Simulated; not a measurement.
For SiS₂ (Ibam, No. 72), PBE (plane waves, PAW) gives:

| Quantity | Value |
|---|---|
| bulk modulus B0 | 1.18 GPa |
| cohesive energy | 4.24 eV/atom |
| band gap at the measured cell | 2.77 eV |

**Question.** What does r²SCAN (plane waves, PAW) give for the same quantities?

**Answer.** 
- bulk modulus: 5.80 GPa (goes up by 390 %)
- cohesive energy: 4.28 eV/atom (grows by 0.04 eV/atom)
- band gap at the measured cell: 3.17 eV (rises by 0.40 eV)

Changes are worked out from the printed values.

Unless a cell is named, each level is at its own relaxed cell (PBE 32.89, r²SCAN 26.53 Å³/atom).

Density-functional gaps are differences of (generalised) Kohn–Sham levels.

Caveats: the bulk modulus is −V dP/dV from two relaxed cells at ±2 % in volume (PBE, r²SCAN); PBE's relaxed cell is far larger than the published one (24.57 Å³/atom), since SiS₂ is built of chains held together by dispersion, which PBE lacks; its bulk modulus is that of this swollen cell. The program's density-functional and Hartree–Fock values are scalar-relativistic unless marked +SOC, with PAW data made under PBE.

The program is a code for electronic structure.
